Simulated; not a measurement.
Consider the following.

```yaml
crystal:
  lattice:
    - [-0.01894, 2.19069, 2.19069]
    - [2.19069, -0.01894, 2.19069]
    - [2.19069, 2.19069, -0.01894]
  atoms:
    - { symbol: Al, position: [0.99940, 0.99940, 0.99940] }
    - { symbol: N, position: [0.25060, 0.25060, 0.25060] }
```

Method: PBE with spin-orbit coupling, rigid bands (plane waves, PAW). Condition of this run: biaxial stress in (111) of -4.5 GPa (compression positive) (the target of the relaxation). How the cell was made: cell and atoms relaxed with PBEsol, then loaded as said.

Q: What conductivity effective mass do dilute holes have at 300 K?

A: 1.26 mₑ, from the conductivity averaged over directions. The load makes it strongly anisotropic: holes are much lighter along [111] than in the (111) plane.

Q: Predict the electron conductivity mass (n e² τ/σ) at 300 K, by direction if it differs.

A: 0.38 mₑ.

Q: And the band gap?

A: 3.24 eV at this level; semilocal functionals usually fall short of the measured gap.

Rigid bands, one relaxation time for all states, no polarons. Geometry: cell and atoms relaxed with PBEsol.

AlN under load (space group R3m) is not the form stable at room temperature and pressure; it is a metastable, high-pressure, high- or low-temperature or hypothetical form.
